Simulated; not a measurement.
The band gap in a series of structures.

Cell A: MgB2 (P6/mmm), 3 atoms in the cell, k-point mesh 12×12×10 on the run's own vectors.
```
MgB2
1.0
    3.07746     0.00000     0.00000
   -1.53873     2.66516     0.00000
    0.00000     0.00000     3.51633
Mg B
1 2
Direct
  0.00000   0.00000   0.00000
  0.66667   0.33333   0.50000
  0.33333   0.66667   0.50000
```

Cell B: MgB4 (Pnma), 20 atoms in the cell, k-point mesh 8×6×5 on the run's own vectors.
Space group Pnma (No. 62); a = 5.484 Å, b = 4.397 Å, c = 7.424 Å, α = 90.00°, β = 90.00°, γ = 90.00°

| atom | site | symmetry | x | y | z |
|---|---|---|---|---|---|
| Mg | 4c | .m. | 0.0457 | 0.2500 | 0.8623 |
| B | 4c | .m. | 0.2224 | 0.2500 | 0.1536 |
| B | 4c | .m. | 0.0534 | 0.2500 | 0.3530 |
| B | 8d | 1 | 0.1322 | 0.0580 | 0.5633 |

Plane-wave PAW calculations with the program, its default PAW set, cutoff 500 eV. The structures are at rest with PBE; other levels are single points on them. Neutral cells; Fermi-Dirac smearing of at most 0.05 eV in the solids, energies taken to zero width. The lattices are those relaxed with PBE, so at other levels the solids can be strained. Larger cells are relaxed from a start prepared with the learned potential CHGNet, on a coarser mesh till forces fall under 0.03 eV/Å, which some starts already meet. No structure search was made; lower ones may exist. A dispersion term ran beside these levels; it doesn't touch the electrons. Gaps are highest filled to lowest empty Kohn-Sham level on the run's k-point mesh, states of defects and surfaces included; edges off the mesh make the true gap smaller, and under 0.08 eV counts as none; a gap is called direct where the least direct separation is within 0.02 eV of it.

Task: Predict the band gap (eV) of each cell with r2SCAN.

Result: 
```json
[
 {"system": "A", "r2SCAN": "none"},
 {"system": "B", "r2SCAN": "0.45"}
]
```

With r2SCAN the value of B exceeds that of A by 0.45 eV.
